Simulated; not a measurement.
The complex W vacancy + F interstitial in bcc W (the W site; off centre in the vacancy) and its isolated parts, neutral cells.

Calculation: PBE, PAW (plane waves to 420 eV). Cell and caveats: 54-site cell; 4×4×4 shifted k-points; no spin–orbit coupling; energies good to tenths of an eV; the relaxation kept the symmetry of the starting site.

| defect | charge | E_f, elements as references (eV) |
|---|---|---|
| W vacancy | 0 | 3.11 |
| F interstitial | 0 | 2.94 |
| W vacancy + F interstitial | 0 | 2.08 |

Binding energy, the parts less the complex: 3.11 + 2.94 − (2.08) = 3.97 eV, bound.
